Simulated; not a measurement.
The starting structures come from a database of crystals and need not be the phases stable at ambient conditions.

The decay constant κ of evanescent states in the gap governs leakage through a thin film.

Here is the system:

```yaml
crystal:
  lattice:
    - [6.26969, 0.00000, 0.00000]
    - [0.00000, 6.43816, 0.00000]
    - [3.13485, 0.00000, 1.80990]
  atoms:
    - { symbol: Zr, position: [0.33333, 0.29584, 0.00000] }
    - { symbol: Zr, position: [0.66667, 0.70416, 0.00000] }
    - { symbol: S, position: [0.00000, 0.00000, 0.00000] }
    - { symbol: N, position: [0.66667, 0.36567, 0.00000] }
    - { symbol: N, position: [0.33333, 0.63433, 0.00000] }
```

The cell is taken as given.

Transport runs along the normal of the first two printed cell vectors, the (110) plane of the conventional cell.

The gap is the functional's own, uncorrected, and κ follows it; spin-orbit coupling is left out. Mid-gap means the computed energy nearest the middle.

Compute, with r2SCAN, the band gap and the smallest decay constant κ at mid-gap.

Gap 0.95 eV on a 16×6×16 mesh; κ = 0.192 1/Å, at the zone centre.
